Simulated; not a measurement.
```yaml
crystal:
  lattice:
    - [3.50361, 0.00000, 0.00000]
    - [-1.75181, 3.03422, 0.00000]
    - [0.00000, 0.00000, 29.36000]
  atoms:
    - { symbol: Te, position: [0.66667, 0.33333, 0.29160] }
    - { symbol: Mo, position: [0.33333, 0.66667, 0.35346] }
    - { symbol: Te, position: [0.66667, 0.33333, 0.41532] }
    - { symbol: S, position: [0.66667, 0.33333, 0.54523] }
    - { symbol: Ga, position: [0.33333, 0.66667, 0.58385] }
    - { symbol: Ga, position: [0.33333, 0.66667, 0.66712] }
    - { symbol: S, position: [0.66667, 0.33333, 0.70575] }
```

Methods: PBE+D3(BJ) (plane waves to 420 eV, PAW); PBE+D3(BJ) with spin-orbit coupling (plane waves to 420 eV, PAW); HSE06 (plane waves to 420 eV, PAW). Geometries and values that name no level are of the first. Values not marked SOC have no spin–orbit coupling; the runs are not spin-polarised. Its k-point mesh 9×9×1, Fermi–Dirac width 0.01 eV. HSE06 ran on meshes of its own (9×9×1); its edges and gaps are taken over the mesh and over extra points off it, mostly where PBE has its edges. A dipole correction is on.

Question: Name the layers and their stacking, and give its binding, gap and band alignment.

Answer: GaS (1×1) on MoTe2 (1×1), started at parallel, no shift (MoTe2 trigonal-prismatic (1H); facing S atop Te, which symmetry holds and which is mostly a maximum against sliding; layers strained to one cell).
| Item | Value |
|---|---|
| step of the vacuum level across the stack (top less bottom) | +0.01 eV |
| in-plane strain of GaS against the same sheet relaxed alone | -2.4 % |
| interaction energy of the frozen layers | -17.2 meV/Å² |
| interaction energy without the D3 term at this geometry | +3.6 meV/Å² |
| PBE gap over the mesh and listed points off it | 1.14 eV, direct |
| valence and conduction edges under the vacuum level of the lower face | 4.83 and 3.69 eV |
| HSE06 gap at the same geometry | 1.54 eV |
| PBE+SOC gap at the same geometry | 1.00 eV |
| valence and conduction offsets, upper less lower, from the shift of the potential inside the sheets | -1.58 and -0.04 eV |
| pair of offsets from the separate layers' vacuum levels | -1.58 and -0.03 eV |
